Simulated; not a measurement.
We look at the energy of the reaction as written. Reaction: cell B + 2 O2 (gas) → cell A. The sign is products less reactants.

Cell A: a stack of composition Cu20C8O4 built on Cu (fcc, Fm-3m) (111), with 20 atoms on that crystal's sites, 32 atoms, hexagonal cell of 5.04 Å (22.0 Å²), symmetry P3m1 within 0.02 Å, 12.4 Å thick under 16 Å of vacuum, in-plane vectors held at the crystal's, which may strain the added film; planes from bottom to top: Cu4 × 5 | O4 | C8, its two faces unlike (dipole correction applied), in two parts with no bond between them, 2.9 Å apart at the widest; spin state with PBE: run without spin, k-point mesh 9×9×1.
```xyz
32
Lattice="5.0395 0.0000 0.0000 2.5198 4.3643 0.0000 0.0000 0.0000 28.9043" Properties=species:S:1:pos:R:3 pbc="T T T"
Cu     5.0395     1.4548     8.2835
Cu     2.5198     1.4548     8.2835
Cu     6.2994     3.6369     8.2835
Cu     3.7796     3.6369     8.2835
Cu     0.0000     0.0000    10.3539
Cu     2.5198     0.0000    10.3539
Cu     1.2599     2.1822    10.3539
Cu     3.7796     2.1822    10.3539
Cu     1.2599     0.7274    12.4088
Cu     3.7796     0.7274    12.4088
Cu     2.5198     2.9096    12.4088
Cu     5.0395     2.9096    12.4088
Cu     5.0395     1.4548    14.4647
Cu     2.5198     1.4548    14.4647
Cu     6.2994     3.6369    14.4647
Cu     3.7796     3.6369    14.4647
Cu     0.0000     0.0000    16.5598
Cu     2.5198     0.0000    16.5598
Cu     1.2599     2.1822    16.5598
Cu     3.7796     2.1822    16.5598
O      1.2599     0.7274    17.7927
O      3.7796     0.7274    17.7927
O      2.5198     2.9096    17.7927
O      5.0395     2.9096    17.7927
C      0.0000     0.0000    20.7061
C      1.2599     0.7274    20.7041
C      1.2599     2.1822    20.7061
C      2.5198     2.9096    20.7041
C      2.5198     0.0000    20.7061
C      3.7796     0.7274    20.7041
C      3.7796     2.1822    20.7061
C      5.0395     2.9096    20.7041
```

Cell B: a stack of composition Cu20C8 built on Cu (fcc, Fm-3m) (111), with 20 atoms on that crystal's sites, 28 atoms, hexagonal cell of 5.04 Å (22.0 Å²), symmetry P3m1 within 0.02 Å, 11.3 Å thick under 17 Å of vacuum, in-plane vectors held at the crystal's, which may strain the added film; planes from bottom to top: Cu4 × 5 | C8, its two faces unlike (dipole correction applied), in two parts with no bond between them, 3.1 Å apart at the widest; spin state with PBE: run without spin, k-point mesh 9×9×1.
```
Cu5C2
1.0
    5.03951     0.00000     0.00000
    2.51975     4.36434     0.00000
    0.00000     0.00000    27.93119
Cu C
20 8
Direct
  0.83333   0.33333   0.29839
  0.33333   0.33333   0.29839
  0.83333   0.83333   0.29839
  0.33333   0.83333   0.29839
  0.00000   0.00000   0.37247
  0.50000   0.00000   0.37247
  0.00000   0.50000   0.37247
  0.50000   0.50000   0.37247
  0.16667   0.16667   0.44586
  0.66667   0.16667   0.44586
  0.16667   0.66667   0.44586
  0.66667   0.66667   0.44586
  0.83333   0.33333   0.51913
  0.33333   0.33333   0.51913
  0.83333   0.83333   0.51913
  0.33333   0.83333   0.51913
  0.00000   0.00000   0.59266
  0.50000   0.00000   0.59266
  0.00000   0.50000   0.59266
  0.50000   0.50000   0.59266
  0.00000   0.00000   0.70260
  0.16667   0.16667   0.70268
  0.00000   0.50000   0.70260
  0.16667   0.66667   0.70268
  0.50000   0.00000   0.70260
  0.66667   0.16667   0.70268
  0.50000   0.50000   0.70260
  0.66667   0.66667   0.70268
```

Reference: an isolated O2 molecule (triplet) in a box of 11 × 11 × 13 Å.

Computed with an electronic-structure code (plane waves, PAW), the program's default PAW set, cutoff 420 eV, 500 eV for r2SCAN. The structures are at rest with PBE+D3(BJ), within the held lattices; other levels are single points on them. Neutral cells; Fermi-Dirac smearing of at most 0.10 eV in the solids, energies taken to zero width. The lattices are those relaxed with PBE+D3(BJ) or held as stated, so at other levels the solids can be strained, which adds to the spread. Larger cells are relaxed from a start prepared with the learned potential CHGNet, on a coarser mesh till forces fall under 0.03 eV/Å, which some starts already meet. A dispersion term (D3(BJ), or D4 for r2SCAN) was computed beside these levels and is taken off wherever the name lacks it. Nuclei at rest; no vibrational terms. The structures are the rest points that the relaxations reached, not proven lowest. No Hubbard U is applied. Values are for these cell sizes. Cell A has symmetry P3m1 within 0.02 Å and got no random move, so less symmetric positions, which may lie lower, weren't tried. Cell B has symmetry P3m1 within 0.02 Å and got no random move, so less symmetric positions, which may lie lower, weren't tried.

Levels: PBE, PBE+D3(BJ), PBEsol, RPBE, r2SCAN, r2SCAN+D4.

Problem. At which levels does the right-hand side lie lower?

Solution. uphill: PBE (1.07), PBE+D3(BJ) (0.65), RPBE (2.23), r2SCAN (0.49), r2SCAN+D4 (0.22); too close to call: PBEsol (0.04) (values in eV; within 0.05 eV of zero counts as too close to call). The levels shown span 2.19 eV, from PBEsol (0.04) to RPBE (2.23).

The program is an electronic-structure code.
